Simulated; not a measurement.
Starting geometry of a relaxation of a model of amorphous Hf18O37Sr, as a machine-learned potential (CHGNet) left it. It is a model cell: composition and starting density were chosen by hand, and all elements were melted together.

```
Hf18SrO37
1.0
    9.01332     0.00000     0.00000
    0.00000     9.01332     0.00000
    0.00000     0.00000     9.01332
Hf O Sr
18 37 1
Cartesian
  2.75345   8.44793   6.51965
  6.48259   6.27623   4.24494
  2.34030   1.94040   3.34482
  5.24964   3.63383   2.21523
  0.68670   0.37236   8.98379
  5.72281   3.16774   5.30167
  0.96998   7.73715   2.85674
  8.24497   3.79539   8.12918
  7.25873   6.41673   1.05661
  7.89788   0.87168   5.43021
  3.74263   7.65544   0.92618
  5.00489   5.38876   7.65176
  8.24389   2.13068   2.52816
  5.37143   0.38918   3.26880
  3.06883   5.77813   4.53988
  2.43046   2.83839   6.61846
  1.84114   4.56933   1.08041
  8.29008   7.14015   7.20546
  1.74774   7.87246   0.95300
  8.24835   6.74868   2.94170
  5.86886   1.05953   5.33505
  7.34103   2.68268   6.59950
  8.22192   8.03448   0.34899
  4.69916   4.73346   4.07041
  3.64593   6.42306   6.40531
  6.41529   6.78433   8.13122
  0.95734   3.33927   2.41463
  1.47483   3.72513   8.21658
  7.47497   0.42893   3.39041
  7.00475   3.38080   3.69181
  0.36271   1.84033   4.47097
  5.64099   8.08906   1.53185
  2.20646   4.03557   5.00499
  4.03770   8.48899   8.18090
  8.47844   2.04262   0.40035
  6.06378   5.51671   2.32895
  0.86648   0.73341   2.22288
  8.68434   5.25494   6.89890
  3.67927   5.70789   0.22646
  2.27529   6.05201   2.59500
  1.91971   7.60574   4.65923
  4.31407   3.45523   6.91275
  3.42479   0.28637   2.49181
  8.83307   5.17890   0.66602
  4.48844   2.31400   3.71630
  8.34444   0.31870   7.28773
  7.59221   7.66766   5.42528
  1.21849   7.68605   7.41942
  6.33904   4.27492   8.96406
  4.98131   7.51797   4.16023
  2.77433   1.21555   5.32617
  6.13237   1.87672   1.72922
  3.34073   3.29422   1.65728
  2.03996   1.13428   7.70768
  6.20040   5.16249   5.94090
  6.21974   0.70393   8.59847
```

These are PBE, scalar-relativistic without spin-orbit coupling (plane waves to 420 eV, PAW) values and carry that method's errors. Sampling: the zone centre alone; Fermi-Dirac width 0.02 eV; no spin polarisation. The cell is held.

Cut-offs for bonds: Hf-Hf 3.34 Å, Hf-O 2.80 Å, Hf-Sr 3.76 Å, O-O 1.58 Å, O-Sr 3.13 Å, Sr-Sr 4.18 Å. Two cations that share two anions don't count as bonded, nor two that share one unless they lie closer than Hf-Hf 3.25 Å, Hf-Sr 3.66 Å, Sr-Sr 4.07 Å.

Question: What does the relaxation do?

Answer: The energy falls by 5 meV/atom in 10 steps, and the largest force component goes from 0.36 to 0.027 eV/Å. Self-consistency was reached. Stress components of up to 1.4 GPa stay. Mean coordination at one set of cut-offs (metal atoms count anions alone where O, N, F or Cl are present): Hf 6.33 to 6.33, O 3.30 to 3.27, Sr 8.00 to 7.00.

Question: Which 12 atoms move most, and how (Å, apart from the cell's own change and a common shift)?

Answer: 
```json
[
 {"atom": "O54", "dx": "0.21", "dy": "-0.07", "dz": "0.15"},
 {"atom": "O34", "dx": "0.03", "dy": "-0.25", "dz": "0.04"},
 {"atom": "O36", "dx": "-0.17", "dy": "0.16", "dz": "-0.07"},
 {"atom": "Hf15", "dx": "-0.17", "dy": "-0.15", "dz": "0.05"},
 {"atom": "O43", "dx": "-0.12", "dy": "-0.10", "dz": "0.16"},
 {"atom": "O33", "dx": "-0.03", "dy": "-0.21", "dz": "0.01"},
 {"atom": "O50", "dx": "0.09", "dy": "0.15", "dz": "0.11"},
 {"atom": "Hf16", "dx": "0.13", "dy": "-0.10", "dz": "0.09"},
 {"atom": "O22", "dx": "0.10", "dy": "0.08", "dz": "-0.12"},
 {"atom": "O49", "dx": "0.10", "dy": "0.14", "dz": "-0.02"},
 {"atom": "O32", "dx": "-0.06", "dy": "0.15", "dz": "0.03"},
 {"atom": "O30", "dx": "-0.05", "dy": "0.14", "dz": "-0.08"}
]
```
